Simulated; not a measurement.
MnB under a change: strain tensor (xx, yy, zz, yz, xz, xy) = (+0.89, −1.65, −0.91, −0.28, +0.86, +0.10) %

Take MnB (space group Pnma, No. 62; a = 5.361 Å, b = 2.961 Å, c = 4.066 Å; ferromagnetic) as the base. Axes: x, y, z lie along a, b, c of the conventional cell.

It is then changed as follows: the symmetric strain tensor [0.0089 0.0010 0.0086; 0.0010 -0.0165 -0.0027; 0.0086 -0.0027 -0.0091], atoms relaxed at fixed cell.

The values are results of Kohn–Sham DFT with the PBEsol functional, run with PAW and 420 eV plane waves, scalar-relativistic without spin-orbit coupling, not measurements. k-mesh 8×15×11 (Γ-centred); smearing 0.05 eV (Fermi–Dirac).

- Space group = P-1 (No. 2) (base Pnma (No. 62))
- Shortest interatomic distance = 1.773 Å (base 1.797 Å)
- Energy relative to the base (free energy F) = +6.4 meV/atom
- Pressure (mean of the normal stresses, compression positive) = 5.3 GPa (base 0.0 GPa)
- Band gap = zero (base zero)
- Magnetic state = ferromagnetic (base ferromagnetic)
- Largest site moment = 1.66 μB (base 1.68 μB)
- Stress (xx, yy, zz, yz, xz, xy; compression positive) = (0.9, 8.8, 6.2, 1.3, -3.1, -0.5) GPa (rough)

Final structure:

```
CELL_PARAMETERS angstrom
      5.40821     0.00509     0.04583
      0.00281     2.91186    -0.00814
      0.03477    -0.01118     4.02935
ATOMIC_POSITIONS crystal
  Mn 0.67772 0.75035 0.37738
  Mn 0.32228 0.24965 0.62262
  Mn 0.82345 0.25024 0.87835
  Mn 0.17655 0.74976 0.12165
  B  0.53464 0.74974 0.88171
  B  0.46536 0.25026 0.11829
  B  0.96568 0.24987 0.38231
  B  0.03432 0.75013 0.61769
```

The magnetic state is the one reached from the starting moments; the real material's order can differ, and small cells can't hold many antiferromagnetic ones. Without a gap, meshes like the base's 8×15×11 leave anisotropic stresses uncertain by several tenths of a GPa, and small strain energies with them. Stability against distortions was not tested.
